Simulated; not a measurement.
Take ZnS (space group R3m, No. 160; a = 3.7838 Å, c = 27.8997 Å (hexagonal axes)) as the base.

Levels (PAW): PBEsol (420 eV, no spin-orbit coupling); HSE06 (420 eV, spin-orbit coupling left out).

The geometry is relaxed with PBEsol.

| Quantity | Value |
|---|---|
| PBEsol lowest conduction level above the VBM at special points | Γ 2.13 eV; T 3.08 eV; L 3.18 eV |

Q: What does HSE06 give at this geometry for the lowest conduction level above the VBM at special points?

A: The lowest conduction level above the VBM at special points changes from Γ 2.13 eV; T 3.08 eV; L 3.18 eV to Γ 3.51 eV; T 4.46 eV; L 4.43 eV.

Single points use the geometry relaxed with PBEsol. The levels and masses belong to the bands next to the band gap. No phonon test of stability was made. This is not the structure that ZnS has at room temperature and ambient pressure.
